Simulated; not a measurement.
The parent structure is Nb in the bcc (W type) structure (space group Im-3m, No. 229; a = 3.311 Å; relaxed with 0.1 eV smearing). Axes: x, y, z lie along the cube axes.

Computed with Kohn–Sham DFT with the PBE functional, run with PAW and 420 eV plane waves, no spin-orbit coupling.

For the base:

```
Quantity                        Result
-----------------------------  -------
Shortest interatomic distance  2.868 Å
Pressure                       0.0 GPa
```

Perturbation: a pure shear with ε_xy = ε_yx = 0.0114, atoms relaxed at fixed cell.

Question: What happens to the shortest interatomic distance, pressure and energy relative to the base?

Answer: The shortest interatomic distance shrinks by 0.022 Å to 2.846 Å; the pressure (mean of the normal stresses, compression positive) stays 0.0 GPa; the energy goes up by 0.4 meV/atom.

The cells carry an imposed strain or load. Stability against distortions was not tested. The final runs are not spin-polarised.
